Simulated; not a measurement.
Antifluorite K2O was calculated with PBE-D3(BJ) (plane waves, PAW).

Settings: plane-wave cutoff 520 eV, 10×10×10 k mesh, Fermi–Dirac smearing 0.01 eV, scalar-relativistic PAW data made under PBE.

Pressure at four volumes; x = ln(V/21.484 Å³). One pressure is withheld.

| V (Å³/atom) | x | P (GPa) |
|---|---|---|
| 20.195 | -0.0619 | 2.172 |
| 21.484 | 0.0000 | 0.000 |
| 22.343 | 0.0392 | -1.100 |
| 22.773 | 0.0583 | ? |

Task: Pass a parabola P(x) through the three rows shown, estimate the bulk modulus and its pressure derivative near zero pressure, and predict the withheld pressure.

Result: Slopes between the rows: (0.000 − (2.172))/(0.0000 − (-0.0619)) = -35.09 and (-1.100 − (0.000))/(0.0392 − (0.0000)) = -28.06 GPa. Their difference over the span 0.1011 is c = 7.03/0.1011 = 69.5 GPa, so P(x) = 2.172 + (-35.09)(x − (-0.0619)) + 69.5 (x − (-0.0619))(x − (0.0000)). At the middle row B = −dP/dx = −[-35.09 + 69.5 × 0.0619] = 30.8 GPa, and B′ = dB/dP = 2c/B = 4.5. At x = 0.0583 the parabola gives -1.559 GPa; the run gives -1.567 GPa. The Birch–Murnaghan fit to the energies at all volumes has B0 = 30.6 GPa and B′ = 4.4.
